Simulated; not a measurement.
Start of a relaxation of Al-slab on cBN(111), H below, bare-slab (a run towards one local minimum of the spacing) (layers strained to one cell):

```xyz
40
Lattice="5.0935 0.0000 0.0000 -2.5467 4.4111 0.0000 0.0000 0.0000 32.9910" Properties=species:S:1:pos:R:3 pbc="T T T"
N      0.0000     1.4704    10.0500
N     -1.2734     3.6759    10.0500
N      2.5467     1.4704    10.0500
N      1.2734     3.6759    10.0500
B      1.2734     0.7352    10.5795
B      0.0000     2.9407    10.5795
B      3.8201     0.7352    10.5795
B      2.5467     2.9407    10.5795
N      1.2734     0.7352    12.1495
N      0.0000     2.9407    12.1495
N      3.8201     0.7352    12.1495
N      2.5467     2.9407    12.1495
B      0.0000     0.0000    12.6789
B     -1.2734     2.2055    12.6789
B      2.5467     0.0000    12.6789
B      1.2734     2.2055    12.6789
N      0.0000     0.0000    14.2489
N     -1.2734     2.2055    14.2489
N      2.5467     0.0000    14.2489
N      1.2734     2.2055    14.2489
B      0.0000     1.4704    14.7784
B     -1.2734     3.6759    14.7784
B      2.5467     1.4704    14.7784
B      1.2734     3.6759    14.7784
H      0.0000     1.4704     9.0000
H     -1.2734     3.6759     9.0000
H      2.5467     1.4704     9.0000
H      1.2734     3.6759     9.0000
Al    -0.8489     4.4111    17.0284
Al     1.6978     2.9407    17.0284
Al    -0.8489     1.4704    17.0284
Al     2.5467     1.4704    19.3493
Al     2.5467     4.4111    19.3493
Al     0.0000     2.9407    19.3493
Al     0.8489     4.4111    21.6703
Al    -1.6978     2.9407    21.6703
Al     0.8489     1.4704    21.6703
Al    -0.8489     4.4111    23.9912
Al     1.6978     2.9407    23.9912
Al    -0.8489     1.4704    23.9912
```

Level of theory: PBE+D3(BJ) (plane waves to 420 eV, PAW). Spin–orbit coupling is left out. Its k-point mesh 8×8×1, Fermi–Dirac width 0.05 eV. A dipole correction is on.

Held fixed: the whole cell; x and y of atoms 35, 36, 37, 38, 39, 40 are held; free forces relaxed under 0.02 eV/Å.

Task: What does it relax into, and how much energy is released?

Result: The energy falls by 0.659 eV, and the end has space group P3, which the start had and the run cannot lower; the largest move of an atom within the cell is 0.502 Å (Al39).

```xyz
40
Lattice="5.0935 0.0000 0.0000 -2.5467 4.4111 0.0000 0.0000 0.0000 32.9910" Properties=species:S:1:pos:R:3 pbc="T T T"
N      0.0011     1.4705    10.2107
N     -1.2738     3.6748    10.2107
N      2.5467     1.4704    10.2098
N      1.2727     3.6767    10.2107
B      1.2743     0.7338    10.7288
B      0.0000     2.9407    10.7300
B      3.8208     0.7367    10.7288
B      2.5450     2.9406    10.7288
N      1.2756     0.7319    12.2631
N      0.0000     2.9407    12.2656
N      3.8218     0.7387    12.2631
N      2.5428     2.9404    12.2631
B      0.0000     0.0000    12.8130
B     -1.2777     2.2109    12.8124
B      2.5535     0.0011    12.8124
B      1.2709     2.1991    12.8124
N      0.0000     0.0000    14.3467
N     -1.2827     2.2193    14.3516
N      2.5633     0.0012    14.3516
N      1.2661     2.1906    14.3516
B     -0.0137     1.4655    14.8795
B     -1.2708     3.6902    14.8795
B      2.5467     1.4704    14.8812
B      1.2844     3.6665    14.8795
H      0.0020     1.4713     9.1685
H     -1.2736     3.6737     9.1685
H      2.5467     1.4704     9.1677
H      1.2716     3.6771     9.1685
Al    -0.8487     4.4267    16.9464
Al     1.7112     2.9327    16.9464
Al    -0.8625     1.4627    16.9464
Al     2.5467     1.4704    19.1039
Al     2.5467     4.4111    19.0989
Al     0.0000     2.9407    19.0949
Al     0.8489     4.4111    21.2652
Al    -1.6978     2.9407    21.2652
Al     0.8489     1.4704    21.2652
Al    -0.8489     4.4111    23.4894
Al     1.6978     2.9407    23.4894
Al    -0.8489     1.4704    23.4894
```
